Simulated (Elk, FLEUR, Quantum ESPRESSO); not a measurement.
# Dy (P6_3/mmc, 2 atoms in the cell) computed with different codes at matched settings

Self-consistent single point.

```
Dy
1.0
    3.56599     0.00000     0.00000
   -1.78299     3.08824     0.00000
    0.00000     0.00000     5.46212
Dy
2
Direct
  0.33333   0.66667   0.25000
  0.66667   0.33333   0.75000
```
Moments meant for the start (each program seeds them in its own way; μB, in the order of the atoms Dy Dy): 5.0 5.0. FLEUR's run started from 4.0 on each atom instead.

All programs got the same cell, k-point mesh and kind of occupations (in FLEUR's words: jspins = 2; fermiSmearingEnergy = 0.00999582 Htr; mesh (inpgen div1-3) = 7 7 4); potentials, basis and cutoffs are each program's usual ones.

```tsv
code	model	size of the net moment (μB/atom)	cutoff
FLEUR	PBE, all-electron FLAPW (FLEUR), scalar-relativistic valence	4.69	Kmax 3.8 1/bohr
Elk	PBE, all-electron FP-LAPW, Elk's shipped species files, APW+lo basis with extra local orbitals	4.90	rgkmax 8
Quantum ESPRESSO	PBE, SSSP 1.1.2 efficiency (PBE) pseudopotentials	4.00	50 Ry
```

The net moments differ, which can mean other magnetic states; other values may part for that reason too.

The spread over the programs that give each value: size of the net moment within 0.90 μB/atom.

The starting cell comes from a database of computed structures (which also holds hypothetical and non-ambient phases and stackings), without a prior relaxation at this level. Its lattice was rescaled by a random factor within 2.5 % of one. On FLEUR's run: Spin-orbit coupling is off. The magnetic order is the one reached from the typed start; others were not searched systematically. With U or open f shells several self-consistent states can exist. The f electrons are in the valence without U or exact exchange, which can misplace them near the Fermi level. Spin-orbit terms, which matter for f shells, are left out. Values depend on the basis (sphere radii, cutoffs, local orbitals), which need not be converged.

Why do the programs differ, and what cannot be compared?

Differences of this kind can come from different self-consistent states of the open f shell, from the potentials, where these differ, and from what each basis and cutoff leave unconverged. The zero of total energies and Fermi levels follows the potentials and each program's conventions, so they are not compared here. FLEUR and Elk treat all electrons, but the usual bases taken here (sphere radii, linearisation, local orbitals, empty states) were not tested for convergence, so the values are no reference for the others. Site moments depend on each program's spheres or projections; the total moment of the cell does not.

Left out of this page: unnamed code (with a known weakness of the program); GPAW (failed or unconverged).
